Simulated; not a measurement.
Starting structure for Sn on the 1x1 (111) surface of fcc Pd, one in a 2x2 cell, started at the site 'hollow Pd-Pd-Pd over Pd at depth 4.5 Å'.

```xyz
17
Lattice="5.5772 0.0000 0.0000 -2.7886 4.8300 0.0000 0.0000 0.0000 26.0000" Properties=species:S:1:pos:R:3 pbc="T T T"
Pd     0.0000     1.6100     9.5922
Pd    -1.3943     4.0250     9.5922
Pd     2.7886     1.6100     9.5922
Pd     1.3943     4.0250     9.5922
Pd     1.3943     0.8050    11.8697
Pd     0.0000     3.2200    11.8697
Pd     4.1829     0.8050    11.8697
Pd     2.7886     3.2200    11.8697
Pd     0.0000     0.0000    14.1303
Pd    -1.3943     2.4150    14.1303
Pd     2.7886     0.0000    14.1303
Pd     1.3943     2.4150    14.1303
Pd     0.0000     1.6100    16.4078
Pd    -1.3943     4.0250    16.4078
Pd     2.7886     1.6100    16.4078
Pd     1.3943     4.0250    16.4078
Sn     1.3943     0.8050    18.7678
```

These are PBE (plane waves to 420 eV, PAW) values and carry that method's errors.

Set-up: 17 atoms, 6.8 Å thick at the start under the adsorbate (thin: gaps and levels are the slab's own); mesh 6x6x1; 0.1 eV smearing; dipole correction on; 8 atoms held, the rest relaxed; symmetry of the start imposed; no spin, no spin-orbit, no U, no dispersion correction. Held atoms (counted from 1): 1, 2, 3, 4, 5, 6, 7, 8.

Question: Which atoms move most when this structure relaxes, how far, and what energy is gained?

Answer: the energy falls by 0.41 eV. At the end it is bonded to 3 Pd. In PBE it is, or lies within 0.03 eV of, the lowest of the starts that converged. Moves over a fifth of the largest (Å, atoms counted from 1):

| atom | Δx | Δy | Δz |
|---|---|---|---|
| Sn17 | 0.00 | 0.00 | -0.29 |
| Pd16 | 0.00 | 0.00 | 0.09 |

Path of the relaxation:

| step | E − E_final (eV) | largest force component (eV/Å) |
|---|---|---|
| 1 | 0.408 | 2.154 |
| 2 | 0.038 | 0.709 |
| 3 | 0.009 | 0.438 |
| 4 | 0.000 | 0.030 |
| 5 | 0.000 | 0.001 |
